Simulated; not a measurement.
Structures of equal composition on the (111)A surface of 3C silicon carbide (Si plane on top): 2x2 C adatom at H3; 2x2 C adatom at T1; 2x2 C adatom at T4. The slabs share one bottom face, and each structure is named by its start. These are constructed structures in small cells; real faces may alloy, dewet or reconstruct in larger ones, and not all known structures of the face are among them. Slabs of about 10 Å, Fermi-Dirac smearing of 0.025 eV. Bottom of the slabs: H caps. Relaxed from the named starts with such symmetry as they have, on meshes of like density; energies extrapolated to zero smearing; spin only where a row says so; no spin-orbit coupling, no U. Brackets mark spin-polarised runs, whose order is one that fits the cell. Where a second, spin-polarised start was run, the lower counts.

All values below come from r2SCAN, at the PBE geometry (plane waves to 500 eV, PAW).

Put the candidates in order of energy per 1x1 cell, lowest first, for r2SCAN, at the PBE geometry.

2x2 C adatom at H3 (0.000 eV), 2x2 C adatom at T4 (0.036 eV), 2x2 C adatom at T1 (1.022 eV)
